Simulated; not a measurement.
## Several settings converged on the (110) slab of GeTe (cut from a parent of space group no. 160; 10 atoms in the cell)

```yaml
crystal:
  lattice:
    - [6.09541, 0.00000, 0.00000]
    - [-5.79225, 4.40557, 0.00000]
    - [0.00000, 0.00000, 22.40310]
  atoms:
    - { symbol: Ge, position: [0.97669, 0.73446, 0.31246] }
    - { symbol: Ge, position: [0.97669, 0.23446, 0.40623] }
    - { symbol: Ge, position: [0.97669, 0.73446, 0.50000] }
    - { symbol: Ge, position: [0.97669, 0.23446, 0.59377] }
    - { symbol: Ge, position: [0.97669, 0.73446, 0.68754] }
    - { symbol: Te, position: [0.58633, 0.80755, 0.31246] }
    - { symbol: Te, position: [0.58633, 0.30755, 0.40623] }
    - { symbol: Te, position: [0.58633, 0.80755, 0.50000] }
    - { symbol: Te, position: [0.58633, 0.30755, 0.59377] }
    - { symbol: Te, position: [0.58633, 0.80755, 0.68754] }
```

Base method: PBE (plane waves, PAW).

Base settings: basis.ecutwfc = 420 eV; kpoints.mp_grid.grid = 3 3 1; hamiltonian.xc = pbe; hamiltonian.pseudopotentials = {kind: paw} (the program's default PAW files); scf.occupations.method = fermi_dirac; scf.occupations.width = 0.05 eV.

The count of work is k-points × plane waves × bands × iterations; it is no time. 

**The vacuum**

The mesh stays at the base's, so the ladder's end is converged at best in this setting alone.

Only quantities that move along the ladder and can be compared are tabulated.

```tsv
vacuum between outermost atoms (Å)	free energy less the last step's (meV/atom)	largest difference of a force vector from the last step's (eV/Å)	count of work / last
3.0	39.56	0.914	0.37
4.0	3.10	0.123	0.36
5.0	1.13	0.037	0.39
6.0	0.71	0.013	0.37
7.0	0.37	0.005	0.40
8.0	0.16	0.002	0.43
10.0	0.02	0.000	0.54
12.0	0.00	0.000	0.53
14.0	0.00	0.000	0.58
17.0	0.00	0.000	0.66
20.0	0.00	0.000	0.74
25.0	-0.01	0.000	0.87
30.0	0.00	0.000	1.0
```

Smallest vacuum between outermost atoms (Å) that holds the free energy within 5 meV/atom of the last step, with all finer ones: 4.0, at 0.36 of the last step's count of work; the step before is off by 40 meV/atom.

Smallest vacuum between outermost atoms (Å) that holds the forces within 0.01 eV/Å of the last step, with all finer ones: 7.0, at 0.40 of the last step's count of work; the step before is off by 0.013 eV/Å.

**The k-point mesh**

Only quantities that move along the ladder and can be compared are tabulated.

```csv
kpoints.mp_grid.grid,free energy less the last step's (meV/atom),largest difference of a force vector from the last step's (eV/Å),gap on the mesh (eV)
2 2 1,146.07,0.665,0.400
3 2 1,-10.28,0.187,0.578
3 3 1,-10.73,0.149,0.569
4 3 1,0.75,0.048,0.572
4 4 1,-0.04,0.051,0.396
5 4 1,-0.21,0.020,0.514
6 5 1,0.16,0.013,0.509
7 6 1,-0.06,0.010,0.499
8 7 1,0.09,0.004,0.518
9 8 1,-0.05,0.002,0.464
10 9 1,0.02,0.001,0.479
12 10 1,0.01,0.000,0.388
14 12 1,0.00,0.000,0.400
17 14 1,0.00,0.000,0.426
```

Coarsest kpoints.mp_grid.grid that holds the free energy within 1 meV/atom of the last step, with all finer ones: 4 3 1; the step before is off by 11 meV/atom.

Coarsest kpoints.mp_grid.grid that holds the forces within 0.005 eV/Å of the last step, with all finer ones: 8 7 1; the step before is off by 0.010 eV/Å.

Two neighbours can agree and both be off: 3 2 1 and 3 3 1 differ by 0.45 meV/atom in the free energy, yet both lie 10 to 11 meV/atom from the last step.

The gap on the mesh jumps up and down from mesh to mesh; it is no smooth measure of convergence.

**The plane-wave cutoff**

The mesh stays at the base's, so the ladder's end is converged at best in this setting alone.

Only quantities that move along the ladder and can be compared are tabulated.

| basis.ecutwfc | free energy less the last step's (meV/atom) | largest difference of a force vector from the last step's (eV/Å) | gap on the mesh (eV) | count of work / last |
|---|---|---|---|---|
| 210 eV | 5475.92 | 0.277 | 0.590 | 0.12 |
| 250 eV | 1042.13 | 0.081 | 0.575 | 0.16 |
| 295 eV | 123.53 | 0.013 | 0.570 | 0.18 |
| 355 eV | 4.82 | 0.001 | 0.569 | 0.24 |
| 420 eV | 1.15 | 0.000 | 0.569 | 0.31 |
| 505 eV | 0.21 | 0.000 | 0.569 | 0.41 |
| 630 eV | 0.05 | 0.000 | 0.569 | 0.58 |
| 840 eV | 0.00 | 0.000 | 0.569 | 1.0 |

Coarsest basis.ecutwfc that holds the forces within 0.005 eV/Å of the last step, with all finer ones: 355 eV, at 0.24 of the last step's count of work; the step before is off by 0.013 eV/Å.

Coarsest basis.ecutwfc that holds the gap on the mesh within 0.01 eV of the last step, with all finer ones: 250 eV, at 0.16 of the last step's count of work; the step before is off by 0.020 eV.

Coarsest basis.ecutwfc that holds the free energy within 2 meV/atom of the last step, with all finer ones: 420 eV, at 0.31 of the last step's count of work; the step before is off by 4.8 meV/atom.

On the base run: the starting cell comes from a database of computed structures (which also holds hypothetical and non-ambient phases and stackings), without a prior relaxation at this level. The slab is cut from that crystal, and its faces are unrelaxed. Its lattice was rescaled by up to half a per cent. Spin-orbit coupling is off. Spin polarisation is off, though cut faces can carry moments; a gap of a slab can lie between surface states. Another mesh or the band path of this cell gives a smaller gap, so this value is not converged in the mesh.

Left out of this page: 1 run of the series outside the window shown, repeating another row's setting, or not comparable.

Keys are those of the program.
